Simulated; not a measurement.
A set of cells, compared by their work function (top / bottom face where they differ).

Cell A: a slab of Pt (fcc, Fm-3m) cut along (111), 9 atoms, hexagonal cell of 2.81 Å (6.8 Å²), symmetry P-3m1, 18.3 Å thick under 16 Å of vacuum, in-plane vectors held at the crystal's; planes from bottom to top: Pt × 9; all atoms within 0.5 Å of the crystal's sites, so no reconstruction; spin state with PBE: run without spin, k-point mesh 19×19×1.
```
Pt
1.0
    2.80850     0.00000     0.00000
    1.40425     2.43224     0.00000
    0.00000     0.00000    34.34508
Pt
9
Direct
  0.33333   0.33333   0.23306
  0.66667   0.66667   0.30028
  0.00000   0.00000   0.36667
  0.33333   0.33333   0.43322
  0.66667   0.66667   0.50000
  0.00000   0.00000   0.56678
  0.33333   0.33333   0.63333
  0.66667   0.66667   0.69972
  0.00000   0.00000   0.76694
```

Cell B: a slab of Pt (fcc, Fm-3m) cut along (100), 9 atoms, square cell of 2.81 Å (7.9 Å²), symmetry P4/mmm, 15.8 Å thick under 16 Å of vacuum, in-plane vectors held at the crystal's; planes from bottom to top: Pt × 9; all atoms within 0.5 Å of the crystal's sites, so no reconstruction; spin state with PBE: run without spin, k-point mesh 17×17×1.
```xyz
9
Lattice="2.8085 0.0000 0.0000 0.0000 2.8085 0.0000 0.0000 0.0000 31.8873" Properties=species:S:1:pos:R:3 pbc="T T T"
Pt     0.0000     0.0000     8.0585
Pt     1.4043     1.4043     9.9918
Pt     0.0000     0.0000    11.9666
Pt     1.4043     1.4043    13.9532
Pt     0.0000     0.0000    15.9437
Pt     1.4043     1.4043    17.9341
Pt     0.0000     0.0000    19.9207
Pt     1.4043     1.4043    21.8955
Pt     0.0000     0.0000    23.8288
```

Cell C: a slab of Pt (fcc, Fm-3m) cut along (110), 13 atoms, rectangular cell of 3.97 × 2.81 Å (11.2 Å²), symmetry Pmmm, 16.6 Å thick under 16 Å of vacuum, in-plane vectors held at the crystal's; planes from bottom to top: Pt × 13; all atoms within 0.5 Å of the crystal's sites, so no reconstruction; spin state with PBE: run without spin, k-point mesh 12×17×1.
```xyz
13
Lattice="3.9718 0.0000 0.0000 0.0000 2.8085 0.0000 0.0000 0.0000 32.8510" Properties=species:S:1:pos:R:3 pbc="T T T"
Pt     0.0000     0.0000     8.1341
Pt     1.9859     1.4043     9.3184
Pt     0.0000     0.0000    10.8402
Pt     1.9859     1.4043    12.2184
Pt     0.0000     0.0000    13.6161
Pt     1.9859     1.4043    15.0289
Pt     0.0000     0.0000    16.4255
Pt     1.9859     1.4043    17.8221
Pt     0.0000     0.0000    19.2349
Pt     1.9859     1.4043    20.6326
Pt     0.0000     0.0000    22.0108
Pt     1.9859     1.4043    23.5327
Pt     0.0000     0.0000    24.7169
```

Computed with an electronic-structure code (plane waves, PAW), its PAW set soft_1, cutoff 420 eV, 500 eV for r2SCAN. The structures are at rest with PBE, within the held lattices; other levels are single points on them. Neutral cells; Fermi-Dirac smearing of at most 0.10 eV in the solids, energies taken to zero width. The lattices are those relaxed with PBE, so at other levels the solids can be strained, which adds to the spread. Cells are local rest points, mostly with their start's symmetry. The runs are scalar-relativistic, without spin-orbit coupling. Values are for these cell sizes. A dispersion term ran beside these levels; it doesn't touch the electrons. Vacuum level less Fermi level; the slabs are metallic.

Task: What does PBE give for the work function (top / bottom face where they differ) of each cell (eV)?

Result: 
```json
[
 {"system": "A", "PBE": "5.68"},
 {"system": "B", "PBE": "5.66"},
 {"system": "C", "PBE": "5.26"}
]
```

With PBE the top face's value is lowest for C and highest for A.

Task: How do the other levels compare?

Result: 
```json
[
 {"system": "A", "r2SCAN": "5.74"},
 {"system": "B", "r2SCAN": "5.73"},
 {"system": "C", "r2SCAN": "5.28"}
]
```

With r2SCAN the top face's value is lowest for C and highest for A.

The program is a code for electronic structure.
